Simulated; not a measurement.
Electronic density of states of amorphous alumina (Al$_{48}$O$_{72}$), density 3.29 g/cm³, on a 2×2×2 Γ-centred mesh with a Gaussian width of 0.1 eV; energies count from the Fermi level, whose place inside the gap is arbitrary. Cell and mesh are small, so fine structure isn't converged. Method: PBE, scalar-relativistic without spin-orbit coupling (plane waves to 420 eV, PAW). Sampling: a 2×2×2 Γ-centred mesh; Fermi-Dirac width 0.02 eV; no spin polarisation. At PBE the levels at the filled edge of the gap are localised (band-tail or defect states), and the nearest spread-out levels lie 4.1 eV apart at the zone centre.

The cell was made by melting and quenching with the CHGNet potential and then relaxed with DFT. O atoms were pushed apart under 1.9 Å during the dynamics, to hinder bonds among them. The hot cell started wider than the set density and was brought back towards it in steps. It is the lowest in DFT energy of 8 quenches. It is a model cell: composition and starting density were chosen by hand, and all elements were melted together. No dispersion term was used. Its density started from a set value of 3.32 and ended at 3.29 g/cm³. The simulated quench (nominally 140 K/ps over its main leg) is rapid and tends to freeze in more defects than a deposited or slowly cooled glass has. A cell of this size samples the disorder only roughly. Volume and shape were free in the relaxation.

(E - EF (eV), states/(eV atom)): (-12.00, 0.00); (-11.90, 0.00); (-11.80, 0.00); (-11.70, 0.00); (-11.60, 0.00); (-11.50, 0.00); (-11.40, 0.00); (-11.30, 0.00); (-11.20, 0.00); (-11.10, 0.00); (-11.00, 0.00); (-10.90, 0.00); (-10.80, 0.00); (-10.70, 0.00); (-10.60, 0.00); (-10.50, 0.00); (-10.40, 0.00); (-10.30, 0.00); (-10.20, 0.00); (-10.10, 0.00); (-10.00, 0.00); (-9.90, 0.00); (-9.80, 0.00); (-9.70, 0.00); (-9.60, 0.00); (-9.50, 0.00); (-9.40, 0.00); (-9.30, 0.00); (-9.20, 0.00); (-9.10, 0.00); (-9.00, 0.00); (-8.90, 0.01); (-8.80, 0.05); (-8.70, 0.13); (-8.60, 0.24); (-8.50, 0.32); (-8.40, 0.33); (-8.30, 0.32); (-8.20, 0.33); (-8.10, 0.37); (-8.00, 0.39); (-7.90, 0.41); (-7.80, 0.43); (-7.70, 0.42); (-7.60, 0.42); (-7.50, 0.44); (-7.40, 0.44); (-7.30, 0.43); (-7.20, 0.42); (-7.10, 0.44); (-7.00, 0.47); (-6.90, 0.46); (-6.80, 0.47); (-6.70, 0.50); (-6.60, 0.53); (-6.50, 0.50); (-6.40, 0.47); (-6.30, 0.48); (-6.20, 0.49); (-6.10, 0.51); (-6.00, 0.53); (-5.90, 0.53); (-5.80, 0.53); (-5.70, 0.51); (-5.60, 0.53); (-5.50, 0.54); (-5.40, 0.55); (-5.30, 0.57); (-5.20, 0.57); (-5.10, 0.56); (-5.00, 0.60); (-4.90, 0.64); (-4.80, 0.61); (-4.70, 0.62); (-4.60, 0.65); (-4.50, 0.67); (-4.40, 0.68); (-4.30, 0.69); (-4.20, 0.71); (-4.10, 0.74); (-4.00, 0.75); (-3.90, 0.74); (-3.80, 0.76); (-3.70, 0.75); (-3.60, 0.77); (-3.50, 0.76); (-3.40, 0.74); (-3.30, 0.76); (-3.20, 0.72); (-3.10, 0.67); (-3.00, 0.66); (-2.90, 0.64); (-2.80, 0.57); (-2.70, 0.54); (-2.60, 0.54); (-2.50, 0.54); (-2.40, 0.47); (-2.30, 0.39); (-2.20, 0.35); (-2.10, 0.27); (-2.00, 0.16); (-1.90, 0.09); (-1.80, 0.08); (-1.70, 0.02); (-1.60, 0.00); (-1.50, 0.00); (-1.40, 0.00); (-1.30, 0.00); (-1.20, 0.00); (-1.10, 0.00); (-1.00, 0.00); (-0.90, 0.00); (-0.80, 0.00); (-0.70, 0.00); (-0.60, 0.00); (-0.50, 0.00); (-0.40, 0.00); (-0.30, 0.00); (-0.20, 0.00); (-0.10, 0.00); (0.00, 0.00); (0.10, 0.00); (0.20, 0.00); (0.30, 0.00); (0.40, 0.00); (0.50, 0.00); (0.60, 0.00); (0.70, 0.00); (0.80, 0.00); (0.90, 0.00); (1.00, 0.00); (1.10, 0.00); (1.20, 0.00); (1.30, 0.00); (1.40, 0.00); (1.50, 0.00); (1.60, 0.00); (1.70, 0.01); (1.80, 0.01); (1.90, 0.00); (2.00, 0.00); (2.10, 0.00); (2.20, 0.01); (2.30, 0.03); (2.40, 0.02); (2.50, 0.01); (2.60, 0.04); (2.70, 0.06); (2.80, 0.02); (2.90, 0.03); (3.00, 0.04); (3.10, 0.03); (3.20, 0.04); (3.30, 0.05); (3.40, 0.05); (3.50, 0.05); (3.60, 0.05); (3.70, 0.05); (3.80, 0.06); (3.90, 0.09); (4.00, 0.10); (4.10, 0.14); (4.20, 0.11); (4.30, 0.10); (4.40, 0.13); (4.50, 0.14); (4.60, 0.13); (4.70, 0.17); (4.80, 0.18); (4.90, 0.17); (5.00, 0.15); (5.10, 0.16); (5.20, 0.20); (5.30, 0.25); (5.40, 0.31); (5.50, 0.31); (5.60, 0.33); (5.70, 0.33); (5.80, 0.37); (5.90, 0.36); (6.00, 0.33); (6.10, 0.35); (6.20, 0.39); (6.30, 0.38); (6.40, 0.34)

The level gap on this mesh is 3.61 eV; the broadening fills part of it in the curve.
